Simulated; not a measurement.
One structure in several materials: (111) film, 2 layers, bare

Level of theory: PBE (plane waves to 420 eV, PAW).

Model cells with vacuum, each cut from its own PBE crystal and relaxed in the symmetry of the start; in-plane lattice held, smallest surface cell. Spin was allowed only where a name says so.

Scalar-relativistic, no spin-orbit coupling.

```
material                                     work function (eV)
-------------------------------------------  ------------------
Ir (fcc), spin-polarised, net moment 0.0 μB                5.42
Rh (fcc), spin-polarised, net moment 0.0 μB                5.16
Pb (fcc)                                                      ?
Ca (fcc)                                                   2.83
Au (fcc)                                                      ?
Pt (fcc), spin-polarised, net moment 0.0 μB                5.65
Al (fcc)                                                   4.18
Ni (fcc), spin-polarised, net moment 1.4 μB                5.05
Pd (fcc), spin-polarised, net moment 0.4 μB                5.22
```

### Question
Complete the blanks.

### Answer

- Pb (fcc), work function (eV): 3.70
- Au (fcc), work function (eV): 5.51
